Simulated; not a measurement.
A 72-atom cell of Zr on the Ta site in epsilon TaN, charge 0, off equilibrium (a step of a relaxation). The numbers are results of PBE, PAW (plane waves to 420 eV), not measurements. 4×4×4 Γ-centred k-points, no spin polarisation. The relaxation began from host sites. No random moves were made, so the site's symmetry is held.

```
72
Lattice="10.455 0.000 0.000 -5.227 9.054 0.000 0.000 0.000 8.764" Properties=species:S:1:pos:R:3 pbc="T T T"
Ta    -0.002    -0.009    -0.010
Zr     0.000     3.018     1.461
Ta     2.626     1.509     1.461
N     -1.055     1.749    -0.037
N      2.052     0.002    -0.003
N      1.626     2.739    -0.037
Ta    -0.002    -0.009     2.932
Ta     0.000     3.018     4.383
Ta     2.632     1.503     4.391
N     -1.055     1.749     2.959
N      2.052     0.002     2.924
N      1.626     2.739     2.959
Ta    -0.003     0.002     5.843
Ta     0.000     3.018     7.302
Ta     2.632     1.503     7.294
N     -1.034     1.774     5.843
N      2.048    -0.003     5.843
N      1.595     2.745     5.843
Ta    -2.620     4.533    -0.010
Ta    -2.617     7.548     1.461
Ta    -0.006     6.047     1.461
N     -3.644     6.309    -0.001
N     -0.572     4.566    -0.037
N     -1.032     7.285    -0.003
Ta    -2.620     4.533     2.932
Ta    -2.619     7.547     4.383
Ta    -0.004     6.055     4.391
N     -3.644     6.309     2.922
N     -0.572     4.566     2.959
N     -1.032     7.285     2.924
Ta    -2.611     4.529     5.843
Ta    -2.619     7.547     7.303
Ta    -0.004     6.055     7.294
N     -3.640     6.303     5.843
N     -0.561     4.535     5.843
N     -1.036     7.290     5.843
Ta     5.227     0.000    -0.005
Ta     5.232     3.019     1.461
Ta     7.835     1.498     1.461
N      4.212     1.778    -0.003
N      7.275    -0.010    -0.003
N      6.817     2.749    -0.003
Ta     5.227     0.000     2.926
Ta     5.232     3.021     4.383
Ta     7.827     1.496     4.391
N      4.212     1.778     2.924
N      7.275    -0.010     2.924
N      6.817     2.749     2.924
Ta     5.227     0.000     5.843
Ta     5.232     3.021     7.303
Ta     7.827     1.496     7.294
N      4.217     1.779     5.843
N      7.273    -0.015     5.843
N      6.814     2.755     5.843
Ta     2.623     4.529    -0.010
Ta     2.613     7.540     1.461
Ta     5.227     6.036     1.461
N      1.586     6.303    -0.003
N      4.673     4.528    -0.001
N      4.199     7.270    -0.001
Ta     2.623     4.529     2.932
Ta     2.614     7.539     4.383
Ta     5.227     6.036     4.384
N      1.586     6.303     2.924
N      4.673     4.528     2.922
N      4.199     7.270     2.922
Ta     2.614     4.523     5.843
Ta     2.614     7.539     7.303
Ta     5.227     6.036     7.302
N      1.592     6.302     5.843
N      4.665     4.528     5.843
N      4.202     7.277     5.843
```

Which atoms (counted from 1) feel the largest forces, and how much energy is released by the end of this relaxation?


```
atom     Fx     Fy     Fz  size (eV/Å)
----  -----  -----  -----  -----------
Ta15  -0.17   0.13   0.19         0.29
Ta9   -0.17   0.13  -0.19         0.29
Ta51   0.20   0.08   0.19         0.29
Ta45   0.20   0.08  -0.19         0.29
Ta27  -0.03  -0.21  -0.19         0.29
Ta33  -0.03  -0.21   0.19         0.29
```
Relaxation lowers the energy by 0.020 eV.
